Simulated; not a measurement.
Take ZnO in the wurtzite structure (space group P6_3mc, No. 186) as the base.

```xyz
4
Lattice="3.2799 0.0000 0.0000 -1.6400 2.8405 0.0000 0.0000 0.0000 5.2941" Properties=species:S:1:pos:R:3 pbc="T T T"
Zn     1.6400     0.9468     0.0113
Zn     0.0000     1.8937     2.6584
O      1.6400     0.9468     3.2985
O      0.0000     1.8937     0.6515
```

Cartesian axes are those of the cell as printed.

Computed with PBE (PAW; 420 eV plane waves; without spin-orbit coupling), earlier PAW set.

Before the change:

The band gap comes out as 0.74 eV. The valence-band top at Γ is 0.00, 0.00, -0.08 eV.

Perturbation: a free-standing slab of 4 layers (16 atoms, 4 a layer) is cut normal to the y axis, with 15 Å of vacuum and the in-plane cell held at bulk.

What does the calculation give for the band gap after the change?

The band gap increases by 0.17 eV (0.74 eV → 0.91 eV).

What does the calculation give for the valence-band top at Γ after the change?

The valence-band top at Γ (three highest levels, from the VBM) changes from 0.00, 0.00, -0.08 eV to 0.00, -0.04, -0.29 eV.

Predict the new change of the spacing d23 from its bulk value of 1.894 Å.

The change of the spacing d23 from its bulk value of 1.894 Å is +4.4 %.

What does the calculation give for the excess energy per area of both faces after the change?

The excess energy per area of both faces (slab less bulk energy over the cell's area: twice a surface energy) amounts to 1.69 J/m².

The excess energy carries the mismatch between the slab's and the bulk's meshes. No phonon test of stability was made.
